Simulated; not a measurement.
Given:

```
CELL_PARAMETERS angstrom
      5.92874     0.00000     0.00000
      0.00000     5.92874     0.00000
      0.00000     0.00000     5.92874
ATOMIC_POSITIONS crystal
  Cs 0.00000 0.00000 0.00000
  Sn 0.50000 0.50000 0.50000
  Br 0.00000 0.50000 0.50000
  Br 0.50000 0.50000 0.00000
  Br 0.50000 0.00000 0.50000
```

No spin polarisation.

The values are results of an electronic-structure code, r2SCAN, PAW, cutoff 500 eV, scalar-relativistic without spin-orbit coupling, not measurements. k-mesh 6×6×6 (Γ-centred); smearing 0.05 eV (Fermi–Dirac).

### Question
Predict the band gap, gap character and electron mass.

### Answer
Band gap: 0.92 eV
Gap character: direct at R
Electron mass (degenerate bands, along [100]): 0.061, 0.88, 0.88 mₑ (at R)

Load acts through the strain it causes; cell and atoms are relaxed under it. Effective masses come from finite differences of ±0.01 Å⁻¹. Stability against distortions was not tested. The cell was made from CsSnBr3 in the cubic perovskite structure (space group Pm-3m, No. 221) by this change: pressure −1 GPa. Many cubic perovskites are stable only at high temperature; tilts and polar distortions were not tested.
